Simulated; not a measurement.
Structure of amorphous In6Ga12Zn9O35 (periodic cell):

```yaml
crystal:
  lattice:
    - [9.15959, 0.00000, 0.00000]
    - [0.00000, 9.15959, 0.00000]
    - [0.00000, 0.00000, 9.15959]
  atoms:
    - { symbol: In, position: [0.42249, 0.49021, 0.19148] }
    - { symbol: In, position: [0.60356, 0.69699, 0.82647] }
    - { symbol: In, position: [0.92406, 0.05285, 0.24280] }
    - { symbol: In, position: [0.94650, 0.29169, 0.91861] }
    - { symbol: In, position: [0.63097, 0.04912, 0.94696] }
    - { symbol: In, position: [0.73779, 0.75286, 0.15421] }
    - { symbol: Ga, position: [0.01684, 0.65952, 0.01269] }
    - { symbol: Ga, position: [0.20525, 0.46923, 0.54762] }
    - { symbol: Ga, position: [0.91546, 0.86348, 0.51573] }
    - { symbol: Ga, position: [0.64079, 0.01797, 0.58615] }
    - { symbol: Ga, position: [0.91759, 0.27394, 0.52415] }
    - { symbol: Ga, position: [0.22909, 0.81311, 0.70513] }
    - { symbol: Ga, position: [0.72194, 0.34330, 0.18739] }
    - { symbol: Ga, position: [0.42981, 0.73533, 0.47290] }
    - { symbol: Ga, position: [0.51567, 0.05227, 0.27088] }
    - { symbol: Ga, position: [0.34714, 0.16194, 0.71694] }
    - { symbol: Ga, position: [0.72599, 0.55376, 0.46661] }
    - { symbol: Ga, position: [0.26502, 0.14384, 0.04820] }
    - { symbol: Zn, position: [0.92996, 0.59038, 0.72629] }
    - { symbol: Zn, position: [0.99766, 0.92980, 0.88509] }
    - { symbol: Zn, position: [0.49445, 0.33520, 0.45860] }
    - { symbol: Zn, position: [0.10087, 0.37301, 0.24465] }
    - { symbol: Zn, position: [0.35510, 0.77550, 0.04768] }
    - { symbol: Zn, position: [0.21143, 0.05324, 0.41871] }
    - { symbol: Zn, position: [0.67197, 0.34102, 0.75372] }
    - { symbol: Zn, position: [0.27127, 0.45986, 0.89030] }
    - { symbol: Zn, position: [0.14686, 0.71760, 0.31772] }
    - { symbol: O, position: [0.06128, 0.90095, 0.37560] }
    - { symbol: O, position: [0.53794, 0.19958, 0.62684] }
    - { symbol: O, position: [0.81812, 0.65629, 0.94399] }
    - { symbol: O, position: [0.05331, 0.57958, 0.19465] }
    - { symbol: O, position: [0.65707, 0.53635, 0.19730] }
    - { symbol: O, position: [0.99991, 0.80841, 0.69461] }
    - { symbol: O, position: [0.22617, 0.67792, 0.53081] }
    - { symbol: O, position: [0.86092, 0.23379, 0.71421] }
    - { symbol: O, position: [0.91354, 0.27700, 0.15092] }
    - { symbol: O, position: [0.35951, 0.71282, 0.26057] }
    - { symbol: O, position: [0.69708, 0.27621, 0.96193] }
    - { symbol: O, position: [0.53804, 0.26005, 0.25248] }
    - { symbol: O, position: [0.51050, 0.93698, 0.44300] }
    - { symbol: O, position: [0.52255, 0.55414, 0.46473] }
    - { symbol: O, position: [0.43152, 0.57182, 0.96309] }
    - { symbol: O, position: [0.40629, 0.10837, 0.90425] }
    - { symbol: O, position: [0.09051, 0.11312, 0.94342] }
    - { symbol: O, position: [0.71943, 0.54259, 0.68273] }
    - { symbol: O, position: [0.79764, 0.73277, 0.40479] }
    - { symbol: O, position: [0.29047, 0.39482, 0.37954] }
    - { symbol: O, position: [0.81731, 0.04317, 0.48272] }
    - { symbol: O, position: [0.93905, 0.87080, 0.08921] }
    - { symbol: O, position: [0.18267, 0.78272, 0.91509] }
    - { symbol: O, position: [0.25521, 0.34375, 0.08215] }
    - { symbol: O, position: [0.43469, 0.77526, 0.68511] }
    - { symbol: O, position: [0.55827, 0.83383, 0.01564] }
    - { symbol: O, position: [0.23873, 0.01537, 0.62993] }
    - { symbol: O, position: [0.05604, 0.49549, 0.88115] }
    - { symbol: O, position: [0.76033, 0.35759, 0.41534] }
    - { symbol: O, position: [0.69722, 0.92945, 0.75885] }
    - { symbol: O, position: [0.31663, 0.03744, 0.21662] }
    - { symbol: O, position: [0.05634, 0.20275, 0.38811] }
    - { symbol: O, position: [0.69596, 0.01279, 0.18142] }
    - { symbol: O, position: [0.28631, 0.35671, 0.70168] }
    - { symbol: O, position: [0.00427, 0.46597, 0.55670] }
```

Calculation: PBE, scalar-relativistic without spin-orbit coupling (plane waves to 420 eV, PAW). Neutral PBE cell, which sets geometry, pressure and energy: sampling: a 2×2×2 Γ-centred mesh; Fermi-Dirac width 0.02 eV; no spin polarisation. The usual formal charges leave 2 electrons over, so the level spacing at the Fermi energy parts defect or band states and needn't be the band gap.

It comes from a melt-quench run on a machine-learned potential (CHGNet), relaxed afterwards by DFT. O atoms were pushed apart under 1.9 Å during the dynamics, to hinder bonds among them. The hot cell started wider than the set density and was brought back towards it in steps. It is the lowest in DFT energy of 2 quenches. It is a model cell: composition and starting density were chosen by hand, and all elements were melted together. No dispersion term was used. Its density started from a set value of 5.78 and ended at 5.78 g/cm³. The simulated quench (nominally 260 K/ps over its main leg) is rapid and tends to freeze in more defects than a deposited or slowly cooled glass has. A cell of this size samples the disorder only roughly. The volume was held where the preparation left it.

Q: Give the pressure, the energy against reference phases and the spacing of the highest filled and lowest empty levels.

A: 
| Item | Value |
|---|---|
| Pressure on a 2×2×2 Γ-centred mesh | 1.47 GPa |
| Largest force and stress component on that mesh (the relaxation ran on the zone centre alone) | 0.11 eV/Å and 3.1 GPa |
| Energy relative to spinel ZnGa2O4 + bixbyite In2O3 + wurtzite ZnO + tetragonal indium (lowest mix at this level among the phases computed, not always the ambient ones) | 0.185 eV/atom |
| Level spacing at the Fermi energy on a 2×2×2 Γ-centred mesh (PBE) | within the smearing (under twice its width) |

Q: At PBE and the zone centre, how localised are the states just below and above the Fermi level (participation number: the atoms over which a state spreads)?

A: The highest filled state is spread over 56.8 atoms' worth, largest on In6, with weights by element (charge in smoothed Voronoi cells) O 0.49, Ga 0.19, Zn 0.16. The lowest empty state is spread over 38.4 atoms' worth, largest on In5, with weights by element (charge in smoothed Voronoi cells) O 0.56, In 0.18, Ga 0.13.

The spare electrons fill defect levels or the bottom of the conduction band, and the levels at the Fermi energy are partly filled.

Cut-offs for bonds: In-In 3.12 Å, In-Ga 2.90 Å, In-Zn 2.90 Å, In-O 2.86 Å, Ga-Ga 2.68 Å, Ga-Zn 2.68 Å, Ga-O 2.42 Å, Zn-Zn 2.68 Å, Zn-O 2.60 Å, O-O 1.58 Å. Two cations that share two anions don't count as bonded, nor two that share one unless they lie closer than In-In 3.04 Å, In-Ga 2.82 Å, In-Zn 2.82 Å, Ga-Ga 2.61 Å, Ga-Zn 2.61 Å, Zn-Zn 2.61 Å.
